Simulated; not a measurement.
# Ir on the Al site (fcc Al host)

Level of theory: PBE, PAW (plane waves to 420 eV). Set-up: 108-site cell; 4×4×4 shifted k-points; start: the Al site; no spin–orbit coupling; finite-size errors of tenths of an eV; the relaxation kept the symmetry of the starting site.

Neighbours after relaxation, in Å: of the Ir atom: Al 2.78, Al 2.78, Al 2.78, Al 2.78, Al 2.78, Al 2.78, Al 2.78, Al 2.78 (the shell may go on).

Formation energies E_f are those of the neutral cell. Chemical conditions: host crystal and elements as references (Δμ(Al) = 0.00 eV, Δμ(Ir) = 0.00 eV; Ir taken from its element, since no compound that bounds it was computed at this level; only phases computed here count, gases as isolated molecules at 0 K). Reference phases: Al: fcc Al, Ir: fcc Ir.

| charge | moment (μB) | point group | largest move off a lattice site (Å) | E_f, host crystal and elements as references (eV) |
|---|---|---|---|---|
| 0 | not spin-polarised | Oh | 0.07 | -1.97 |

Point groups are those of the whole cell at tolerances of 0.03 and 0.1 Å ("near" where only the looser one holds); none is given for unsettled states.

All states together cost roughly 7 core-minutes.
